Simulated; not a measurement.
# Fermi-surface data of MoN under load (space group P6_3/mmc)

Consider the following.

```
CELL_PARAMETERS angstrom
      2.82690     0.00000     0.00000
     -1.41345     2.44816     0.00000
      0.00000     0.00000    11.28152
ATOMIC_POSITIONS crystal
  Mo 0.00000 0.00000 0.25000
  Mo 0.00000 0.00000 0.75000
  Mo 0.00000 0.00000 0.50000
  Mo 0.00000 0.00000 0.00000
  N  0.33333 0.66667 0.37099
  N  0.66667 0.33333 0.62901
  N  0.66667 0.33333 0.87099
  N  0.33333 0.66667 0.12901
```

Method: PBEsol, rigid bands (plane waves, PAW, scalar-relativistic). Condition of this run: hydrostatic pressure 2 GPa (the target of the relaxation). Geometry: cell and atoms relaxed with PBEsol, then loaded as said.

```json
{
 "density of states at the Fermi level": "2.87 states/(eV·cell), both spins",
 "bare Sommerfeld coefficient": "0.84 mJ/(mol of atoms·K²)",
 "drude_plasma_energy": "8.0 (x), 8.0 (y), 3.8 (z) eV",
 "root-mean-square Fermi velocity": "7.0e5 m/s",
 "resistivity times τ": "7.7 (x), 7.7 (y), 35 (z) ×10⁻²² Ω·m·s"
}
```

A metal at this level (no band gap); rigid bands, thermally averaged at 300 K, both spins. Spin-orbit coupling is left out. τ is one relaxation time for all states.

Computed structure with no diffraction record at hand here (it may be known, metastable or hypothetical): MoN under load (space group P6_3/mmc).
